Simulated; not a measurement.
A self-consistent single point of AuAl2 (I4mm, 3 atoms in the cell) with the unnamed code.

Level of theory: PBE, norm-conserving files (source: dft) (plane waves; the unnamed code).

```
AuAl2
1.0
    0.00000     3.01500     3.01500
    3.01500     0.00000     3.01500
    3.01500     3.01500     0.00000
Al Au
2 1
Direct
  0.25000   0.25000   0.25000
  0.75000   0.75000   0.75000
  0.00829   0.00829   0.99171
```

Reference input (self-consistent single point, DFT, PBE, plane waves, default PAW files): basis.ecutwfc = 420 eV; kpoints.mp_grid.grid = 10 10 10; hamiltonian.xc = pbe; hamiltonian.pseudopotentials = {kind: paw} (the program's default PAW files); scf.occupations.method = fermi_dirac; scf.occupations.width = 0.1 eV. This run's input differs from it in these lines:

Unnamed-code input:
```diff
@@ -10,3 +10,3 @@
 basis:
-  ecutwfc: 420.0
+  ecutwfc: 2070.0
 kpoints:
@@ -15,3 +15,3 @@
   xc: pbe
-  pseudopotentials: { kind: paw }
+  pseudopotentials: { kind: nc, source: dft }
 scf:
```

The program printed (abridged):

```
SCF iter   1: F=—  HF=-4366.168122 eV  |F-HF|=—  |Δ(HF+E_count)|=         —  Δρ=1.31e-1  dr2=1.20e1  ethr=3.10e-3  ⟨swp⟩=6.9  Hψ=10554  notcnv=0
all-band conjugate gradients solve this SCF's bands
preconditioner: auto → Kerker (q_TF=auto, 2.394 Å⁻¹)
SCF iter   2: F=—  HF=-4363.561796 eV  |F-HF|=—  |Δ(HF+E_count)|=    2.61e0  Δρ=2.80e-2  dr2=2.46e-1  ethr=3.10e-3  ⟨swp⟩=4.5  Hψ=5802  notcnv=0
   [... lines left out ...]
SCF iter   5: F=—  HF=-4363.527050 eV  |F-HF|=—  |Δ(HF+E_count)|=   1.62e-4  Δρ=2.76e-4  dr2=6.70e-5  ethr=5.32e-6  ⟨swp⟩=2.1  Hψ=2533  notcnv=0  defer=2
SCF iter   6: F=—  HF=-4363.527196 eV  |F-HF|=—  |Δ(HF+E_count)|=   1.46e-4  Δρ=1.13e-4  dr2=1.41e-5  ethr=2.68e-7  ⟨swp⟩=2.0  Hψ=2529  notcnv=0  defer=2
SCF iter   7: F=—  HF=-4363.527206 eV  |F-HF|=—  |Δ(HF+E_count)|=   9.63e-6  Δρ=2.69e-5  dr2=4.64e-7  ethr=5.63e-8  ⟨swp⟩=2.0  Hψ=2625  notcnv=0  defer=2
SCF iter   8: F=-4363.527206 eV  HF=-4363.527206 eV  |F-HF|=9.22e-10  |Δ(HF+E_count)|=   1.80e-8  Δρ=3.33e-6  dr2=2.59e-9  ethr=4.00e-10  ⟨swp⟩=9.6  Hψ=11443  notcnv=0
SCF 1 converged in 8 iterations: F = -4363.527206 eV  dr2 = 2.59e-9
Free energy (F): -4363.527206 eV
Internal energy: -4363.499293 eV  (E = F + TS)
E sigma→0 (E₀):  -4363.513249 eV
Entropy (-TS):   -0.027913 eV (-9.304 meV/atom)
Fermi energy:    11.063749 eV
--- Forces (eV/Å), atoms counted from 1 ---
  atom   1  Al     0.00000000    -0.00000000     0.19937926
  atom   2  Al    -0.00000000     0.00000000     0.19937926
  atom   3  Au     0.00000000     0.00000000    -0.39875981
--- Stress (GPa, compression-positive) ---
        1.939845       0.000000       0.000000
        0.000000       1.939845       0.000000
        0.000000       0.000000       1.841254
  P = ⅓ Tr σ = 1.9070 GPa (19.070 kbar)
  The stress holds the Pulay correction. Without it, at fixed plane waves, as pw.x and ABINIT print it: P = 1.9032 GPa
```

The run converged in 8 iterations. Against the reference run the pressure hardly changes (1.82 to 1.91 GPa) and the largest force hardly changes (0.396 to 0.399 eV/Å).

The starting cell has typed, rounded lattice constants, without a prior relaxation at this level. Its lattice was rescaled by up to half a per cent. One atom was moved a little off its site on purpose. The unnamed code's pressure includes its estimate of the finite-basis (Pulay) stress.
